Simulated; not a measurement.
# SnS: biaxial strain −2.09 %, plane normal [001], relaxed out of plane

Base system: SnS (space group Cmcm, No. 63; a = 4.0547 Å, b = 11.3473 Å, c = 4.0599 Å; a molecular crystal). Axes: x, y, z lie along a, b, c of the conventional cell.

Now apply this change: biaxial strain −2.09 %, plane normal [001], relaxed out of plane (Cartesian); in-plane vectors clamped, the third vector and the atoms free.

Calculations: PBE-D3(BJ) (PAW; 420 eV plane waves; without spin-orbit coupling), earlier PAW set. k-mesh 9×9×8 (Γ-centred); smearing 0.05 eV (Fermi–Dirac).

```csv
quantity,base,changed,shift
volume per atom,23.35 Å³,22.72 Å³,-0.63 Å³
space group,Cmcm (No. 63),Cmcm (No. 63),–
shortest interatomic distance,2.599 Å,2.589 Å,-0.010 Å
"pressure (mean of the normal stresses, compression positive)",0.00 GPa,1.13 GPa,+1.13 GPa
band gap,0.18 eV,0.27 eV,+0.097 eV
gap character,"indirect, C₀ → Y","indirect, T–Y (33 % along) → Y",–
smallest direct gap,0.61 eV,0.67 eV,+0.06 eV
width of the top valence band,2.90 eV,2.91 eV,+0.01 eV
out-of-plane strain,–,+1.49 %,–
ratio −ε⊥/ε∥,–,0.71,–
mean in-plane stress (compression positive),–,+1.7 GPa,–
```

Final structure (turned so that z lies along the plane normal):

```
SnS
1.0
    3.96994     0.00000     0.00000
    1.98497     5.55509     0.00000
    0.00000     0.00000     4.12052
Sn S
2 2
Direct
  0.87861   0.24277   0.25000
  0.12139   0.75723   0.75000
  0.64559   0.70881   0.25000
  0.35441   0.29119   0.75000
```

Gaps are Kohn–Sham eigenvalue differences; semilocal functionals usually give less than the measured gap. No phonon test of stability was made. The zero or small gap of SnS can change with the level of theory.
